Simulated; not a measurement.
## How the zone-centre TO phonon frequency of CsCl-type RuAl moves with the method

No measured value is used here.

| level (code) | value (cm⁻¹) | cell (Å³/atom) |
|---|---|---|
| LDA | 325 | 12.88 |
| PBE | 307 | 13.55 |
| PBEsol | 321 | 13.18 |
| r²SCAN | [?] | 13.26 |

Q: Complete the blanks.

A: 
- r²SCAN, value (cm⁻¹): 323

Each level is taken at its own relaxed cell. Cutoffs differ between the levels. The program's density-functional and Hartree–Fock values are scalar-relativistic unless marked +SOC, with PAW data made under PBE.
